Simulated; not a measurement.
Base system: GaSe in the beta-GaS type structure (space group P6_3/mmc, No. 194; a = 3.769 Å, c = 15.960 Å; layered, stacked along the Cartesian z axis).

It is then changed as follows: the layers are restacked (one layer a cell, next layer not shifted, start P-6m2; a/√3 is a third of the long diagonal of a hexagonal layer's cell, and shifts in brackets are in units of the in-plane vectors) and relaxed.

Levels (PAW): PBE-D3(BJ) (420 eV, no spin-orbit coupling); PBE+SOC (420 eV, noncollinear with spin-orbit coupling).

The geometry is relaxed with PBE-D3(BJ).

- PBE-D3(BJ) band gap: 1.25 eV
- PBE-D3(BJ) width of the top valence band: 2.05 eV

Question: What does PBE+SOC give at this geometry for the band gap, electron mass and width of the top valence band?

Answer: The band gap falls by 0.02 eV, from 1.25 eV to 1.23 eV; the electron mass is 0.18 mₑ along k, 0.14 mₑ across (at A); the width of the top valence band drops by 0.024 eV (2.05 eV → 2.02 eV).

Single points use the geometry relaxed with PBE-D3(BJ). Differences between runs with and without spin-orbit coupling are approximate. Masses are band curvatures over ±0.01 Å⁻¹ around the edge. Along k means along the line from Γ to the band edge. Whether these cells are dynamically stable was not tested.
